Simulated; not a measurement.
H on the 1x1 (111) surface of fcc Rh, one in a 2x1 cell, started at the site 'hollow Rh-Rh-Rh over Rh at depth 4.4 Å'

Calculation: PBE (plane waves to 420 eV, PAW).

Slab: 9 atoms, 6.5 Å thick at the start under the adsorbate (thin: gaps and levels are the slab's own); k 6x12x1, smearing 0.1 eV, dipole-corrected; 4 atoms held, the rest relaxed; symmetry of the start imposed; no spin, no spin-orbit, no U, no dispersion correction. At the end it is bonded to 3 Rh. In PBE it is, or lies within 0.03 eV of, the lowest of the starts that converged.

```yaml
adsorption energy against ½ H2(g): -0.54 eV
work_function_of_the_top_face: 5.22 eV
change_of_the_work_function: 0.070 eV
change_of_the_step_from_the_bottom_to_the_top_vacuum_level_against_the_clean_slab: 0.068 eV
energy_released_by_relaxation: 0.066 eV
height of the binding atom over the mean of the host atoms within 0.3 Å of the top one: 0.955 Å
nearest_host_atoms_of_the_binding_atom (each atom of the cell once, its periodic images left out, so the third bonded Rh is missing): Rh at 1.84 Å, Rh at 1.86 Å, Rh at 3.53 Å
largest_move_of_a_host_atom: 0.05 Å
cost: about 2.7 core-minutes (a rough figure)
```

A negative adsorption energy means that the adsorbate is more stable on the surface than in its reference.
